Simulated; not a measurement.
Starting geometry of a relaxation of a model of amorphous Al40O60, as a machine-learned potential (CHGNet) left it. It is a model cell: composition and starting density were chosen by hand, and all elements were melted together.

```xyz
100
Lattice="10.3558 0.0000 0.0000 0.0000 10.3558 0.0000 0.0000 0.0000 10.3558" Properties=species:S:1:pos:R:3 pbc="T T T"
Al     5.3664     1.0365     5.9503
Al     7.3581     7.6104     3.9073
Al     7.0465    10.1731     8.5229
Al     9.6011     6.9901     6.5189
Al     0.6184     9.2762     2.1502
Al     1.2260     4.6669     5.0356
Al     5.1029     9.1347     3.9769
Al     0.3586     2.9739     8.9178
Al     6.0469     1.4064     2.6404
Al     7.9189     9.5901     1.2870
Al     3.8612     4.0920     7.2970
Al     8.6527     2.4479     1.1235
Al     6.3785     3.1313     8.0120
Al     0.7210     8.0807     8.5225
Al     9.5130     2.4746     4.1350
Al     2.9466     0.8880     1.9196
Al     8.5137     4.5193     6.0333
Al     4.9593     7.0696     1.4599
Al     5.3346     8.4728     6.7795
Al     3.9905     2.8344     4.0299
Al     4.8290     9.9893     0.1560
Al     7.9109     6.2596     1.0705
Al     2.9112    10.0912     7.9267
Al     0.6831     5.6112    10.1766
Al     1.3225     3.4510     2.1448
Al    10.1309     6.2026     2.6352
Al    10.0566     0.2576     9.5999
Al     8.6542     1.5066     6.9596
Al     3.4939     4.8218     1.4302
Al     2.1790    10.3301     4.6360
Al     3.3985     6.9957     9.3855
Al     2.7742     6.8323     6.6927
Al     3.4654     2.3948     9.7618
Al     2.5198     7.2590     3.5970
Al     7.6957     7.2728     9.0049
Al     6.0929     5.9150     6.0806
Al     9.2154     9.6886     4.4855
Al     1.5077     2.2895     6.5986
Al     6.9482     4.5303     3.1901
Al     6.2568     4.2834     0.2829
O      6.2557     8.5028     5.1930
O      5.6261     4.5143     6.9958
O      3.2817     8.8629     4.2527
O      8.9785     8.1225     5.2665
O      6.6133     8.4774     8.0610
O      4.5105    10.0479     6.7327
O      3.1628     5.6629     8.0103
O      2.2638     2.1749     0.9699
O      6.1844     5.6559     1.7159
O      3.5776     6.4626     2.4661
O      2.0610     2.5490     8.5620
O      5.6693     0.4915     4.1996
O      7.7493     7.9702     0.4119
O      1.0884     9.8126     8.7892
O      4.7219     0.6529     1.6483
O      2.1068     0.5512     6.3539
O     10.0986     5.3197     5.9115
O      2.4188     3.8404     6.2115
O      0.0381     4.6392     8.9322
O      9.8159     1.9722    10.1385
O      2.1856     9.7405     1.6679
O      1.5670     7.1055     9.7496
O      1.7548     4.7029     0.8940
O      8.8676     0.9934     5.1628
O      4.4240     8.2973     0.1895
O      8.3938     6.4571     2.9096
O      7.8012     6.0646     6.7054
O      2.9666     3.8395     3.0075
O      9.7304     6.0257     0.9167
O      0.8903     7.5879     2.7958
O      8.2510     9.1591     3.0615
O      6.4699     5.8479     4.3717
O      6.5866    10.2042    10.2129
O      5.6739     3.0535     3.2411
O      6.6799     1.0802     7.2253
O      7.7387     3.9109     1.5988
O      8.2515     3.7551     4.3783
O      8.7537     0.1797     8.3286
O      0.6570     2.8084     4.9914
O      0.5449     9.9949     3.8781
O      4.5313     3.4948     0.5928
O      7.2306     5.7316     9.7553
O     10.2782     2.0820     7.4279
O      4.4872     2.4997     5.6798
O      7.0017     2.9900     9.6554
O      7.6213     1.1057     1.8545
O      4.5824     2.8592     8.3897
O      1.0356     7.5107     6.8834
O      0.5940     4.8252     3.3139
O      9.7517     9.7934     0.8674
O      2.2960     6.2243     5.0212
O     10.0495     2.4898     2.4071
O      4.2284     5.9089     0.1436
O      5.8274     8.1914     2.6696
O      3.2694     8.2739     8.0014
O      7.9588     3.1808     7.0297
O      2.9740     1.2736     3.6818
O      9.3331     7.5718     8.3072
O      3.7256     0.5123     9.4040
O      4.6444     6.9324     6.3156
```

Computed with PBE, scalar-relativistic without spin-orbit coupling (plane waves to 420 eV, PAW). Sampling: the zone centre alone; Fermi-Dirac width 0.02 eV; no spin polarisation. The cell may change its volume and shape.

Bonds are counted up to Al-Al 2.66 Å, Al-O 2.20 Å, O-O 1.58 Å. Two cations that share two anions don't count as bonded, nor two that share one unless they lie closer than Al-Al 2.59 Å.

Question: What does the relaxation do?

Answer: The energy falls by 8 meV/atom in 9 steps, and the largest force component goes from 0.32 to 0.007 eV/Å. The calculation finished and met its thresholds. The volume changes by -2.4 %, to 1084.4 Å³ (the energy change holds a step of up to some meV/atom where a fresh plane-wave basis is taken at the new cell). Stress components of up to 0.0 GPa stay. Mean coordination at one set of cut-offs (metal atoms count anions alone where O, N, F or Cl are present): Al 4.42 to 4.45, O 2.95 to 2.97.

Question: Which 6 atoms move most, and how (Å, apart from the cell's own change and a common shift)?

Answer: 
| atom | dx | dy | dz |
|---|---|---|---|
| Al12 | -0.12 | 0.05 | -0.19 |
| Al11 | -0.05 | 0.10 | 0.16 |
| O85 | 0.09 | -0.05 | 0.10 |
| O59 | -0.09 | 0.06 | -0.08 |
| Al27 | 0.10 | 0.08 | 0.01 |
| O47 | -0.07 | 0.08 | 0.06 |
